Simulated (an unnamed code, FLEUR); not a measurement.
A FLEUR input for a self-consistent single point of MoC (P6_3/mmc, 8 atoms in the cell) (DFT, PBEsol, all-electron FLAPW (FLEUR), scalar-relativistic valence):

Input of the input generator:

```
scf MoC
&input film=f /
2.9630400506 -0.0000000117 0.0000000000
-1.4815200151 2.5660679621 0.0000000000
0.0000000000 0.0000000000 10.8209770000
1.8897261246
1.0 1.0 1.0

8
42 0.6666666667 0.3333333333 0.8788000000
42 0.3333333333 0.6666666667 0.1212000000
42 0.3333333333 0.6666666667 0.3788000000
42 0.6666666667 0.3333333333 0.6212000000
6 0.0000000000 0.0000000000 0.0000000000
6 0.0000000000 0.0000000000 0.5000000000
6 0.6666666667 0.3333333333 0.2500000000
6 0.3333333333 0.6666666667 0.7500000000

&comp jspins=1 /
&exco xctyp='PBEs' /
&kpt div1=11 div2=11 div3=3 /
&end /
```

```xml
<?xml version="1.0" encoding="UTF-8" standalone="no"?>
<fleurInput fleurInputVersion="0.39">
   <comment>
      scf MoC                                                                                             
   </comment>
   <calculationSetup>
      <cutoffs Kmax="4.5" Gmax="18.0" GmaxXC="18.0" numbands="0"/>
      <scfLoop itmax="80" minDistance="0.00001" maxIterBroyd="25" imix="Anderson" alpha="0.05" precondParam="0.0" spinf="2.0"/>
      <coreElectrons ctail="T" frcor="F" kcrel="0" coretail_lmax="0"/>
      <xcFunctional name="PBEs" relativisticCorrections="F"/>
      <magnetism jspins="1"/>
      <soc l_soc="F" theta="0.0" phi="0.0" spav="F"/>
      <expertModes spex="0" secvar="F"/>
      <geometryOptimization l_f="T" forcealpha="1.0" forcemix="BFGS" epsdisp="0.00001" epsforce="0.00001"/>
      <ldaU l_linMix="F" mixParam="0.05" spinf="1.0"/>
   </calculationSetup>
   <cell>
      <bzIntegration valenceElectrons="72.0" mode="hist" fermiSmearingEnergy="0.00499791">
         <kPointListSelection listName="default-1"/>
         <!-- k-points included here -->
         <xi:include xmlns:xi="http://www.w3.org/2001/XInclude" href="kpts.xml"> </xi:include>
      </bzIntegration>
      <!-- symmetry operations included here -->
      <xi:include xmlns:xi="http://www.w3.org/2001/XInclude" href="sym.xml"> </xi:include>
      <bulkLattice scale="1.0">
         <bravaisMatrix>
            <row-1>    5.5993341918549255    -0.0000000221097957     0.0000000000000000</row-1>
            <row-2>   -2.7996670766522564     4.8491656654794522     0.0000000000000000</row-2>
            <row-3>    0.0000000000000000     0.0000000000000000    20.4486829305957301</row-3>
         </bravaisMatrix>
      </bulkLattice>
   </cell>
   <atomSpecies>
      <species name="Molybdenum (Mo)" element="Mo" atomicNumber="42">
         <mtSphere radius="2.38" gridPoints="839" logIncrement="0.015"/>
         <atomicCutoffs lmax="10" lnonsphr="8"/>
         <electronConfig flipSpins="F">
            <coreConfig>(1s1/2) (2s1/2) (2p1/2) (2p3/2) (3s1/2) (3p1/2) (3p3/2) (3d3/2) (3d5/2)</coreConfig>
            <valenceConfig>(4s1/2) (4p1/2) (4p3/2) (5s1/2) (4d3/2) (4d5/2)</valenceConfig>
            <stateOccupation state="(5s1/2)" spinUp="0.5" spinDown="0.5"/>
            <stateOccupation state="(4d3/2)" spinUp="1.0" spinDown="1.0"/>
            <stateOccupation state="(4d5/2)" spinUp="1.5" spinDown="1.5"/>
         </electronConfig>
         <energyParameters s="5" p="5" d="4" f="4"/>
         <lo type="SCLO" l="0" n="4" eDeriv="0"/>
         <lo type="SCLO" l="1" n="4" eDeriv="0"/>
      </species>
      <species name="Carbon (C)" element="C" atomicNumber="6">
         <mtSphere radius="1.34" gridPoints="473" logIncrement="0.022"/>
         <atomicCutoffs lmax="6" lnonsphr="4"/>
         <electronConfig flipSpins="F">
            <coreConfig>(1s1/2)</coreConfig>
            <valenceConfig>(2s1/2) (2p1/2) (2p3/2)</valenceConfig>
            <stateOccupation state="(2p1/2)" spinUp="0.3333333333333" spinDown="0.3333333333333"/>
            <stateOccupation state="(2p3/2)" spinUp="0.6666666666667" spinDown="0.6666666666667"/>
         </electronConfig>
         <energyParameters s="2" p="2" d="3" f="4"/>
      </species>
   </atomSpecies>
   <atomGroups>
      <atomGroup species="Molybdenum (Mo)">
         <relPos label="                   1">-1.000/3.000 1.000/3.000 -.1212000000</relPos>
         <relPos label="                   2">1.000/3.000 -1.000/3.000 .1212000000</relPos>
         <relPos label="                   3">1.000/3.000 -1.000/3.000 .3788000000</relPos>
         <relPos label="                   4">-1.000/3.000 1.000/3.000 -.3788000000</relPos>
         <force calculate="T" relaxXYZ="TTT"/>
      </atomGroup>
      <atomGroup species="Carbon (C)">
         <relPos label="                   5">.0000000000 .0000000000 .0000000000</relPos>
         <relPos label="                   6">.0000000000 .0000000000 1.000/2.000</relPos>
         <force calculate="T" relaxXYZ="TTT"/>
      </atomGroup>
      <atomGroup species="Carbon (C)">
         <relPos label="                   7">-1.000/3.000 1.000/3.000 1.000/4.000</relPos>
         <relPos label="                   8">1.000/3.000 -1.000/3.000 -1.000/4.000</relPos>
         <force calculate="T" relaxXYZ="TTT"/>
      </atomGroup>
   </atomGroups>
   <output dos="F" band="F" slice="F">
      <checks vchk="F" cdinf="F"/>
      <bandDOS minEnergy="-.5*Htr" maxEnergy="0.5*Htr" sigma="0.015" storeEVData="T"/>
      <vacuumDOS vacdos="F" integ="F" star="F" nstars="0" locx1="0.0" locy1="0.0" locx2="0.0" locy2="0.0" nstm="0" tworkf="0.0"/>
      <unfoldingBand unfoldBand="F" supercellX="1" supercellY="1" supercellZ="1"/>
      <plotting iplot="0" polar="F">
         <plot TwoD="T" vec1="  1.0  0.0  0.0" vec2="  0.0  1.0  0.0" vec3="  0.0  0.0  1.0" zero="  0.0  0.0  0.0" file="plot"/>
      </plotting>
      <chargeDensitySlicing numkpt="0" minEigenval="0.0" maxEigenval="0.0" nnne="0" pallst="F"/>
      <specialOutput eonly="F"/>
      <magneticCircularDichroism mcd="F" energyLo="-10.0" energyUp="0.0"/>
   </output>
  <!-- We include the file relax.xml here to enable relaxations (see documentation) -->
  <xi:include xmlns:xi="http://www.w3.org/2001/XInclude" href="relax.xml"> <xi:fallback/> </xi:include>
</fleurInput>
```

Question: Translate this input to the unnamed code.

Answer: This is the input that was run; spellings and numerical settings could be chosen otherwise.

Unnamed-code input:
```yaml
crystal:
  lattice:
    - [2.96304000, 0.00000000, 0.00000000]
    - [-1.48152000, 2.56606800, 0.00000000]
    - [0.00000000, 0.00000000, 10.82097700]
  atoms:
    - { symbol: Mo, position_ang: [1.48152148, 0.85535514, 9.50947459] }
    - { symbol: Mo, position_ang: [-0.00000148, 1.71071286, 1.31150241] }
    - { symbol: Mo, position_ang: [-0.00000148, 1.71071286, 4.09898609] }
    - { symbol: Mo, position_ang: [1.48152148, 0.85535514, 6.72199091] }
    - { symbol: C, position_ang: [0.00000000, 0.00000000, 0.00000000] }
    - { symbol: C, position_ang: [0.00000000, 0.00000000, 5.41048850] }
    - { symbol: C, position_ang: [1.48152148, 0.85535514, 2.70524425] }
    - { symbol: C, position_ang: [-0.00000148, 1.71071286, 8.11573275] }
kpoints:
  mp_grid: { grid: [11, 11, 3] }
hamiltonian:
  xc: pbesol
  pseudopotentials: { paw: { folder: ./paw }, kind: paw }
scf:
  occupations: { method: fermi_dirac, width: 0.136 }
output:
  forces: true
  eigenvalues: true
  stress: true
```

Basis, cutoffs, solver keys and any potentials are the target program's own. This input uses DFT, PBEsol, plane waves, PAW files made with PBE.

The starting cell comes from a database of computed structures (which also holds hypothetical and non-ambient phases and stackings), without a prior relaxation at this level. Its lattice was rescaled by a random factor within 2.5 % of one.
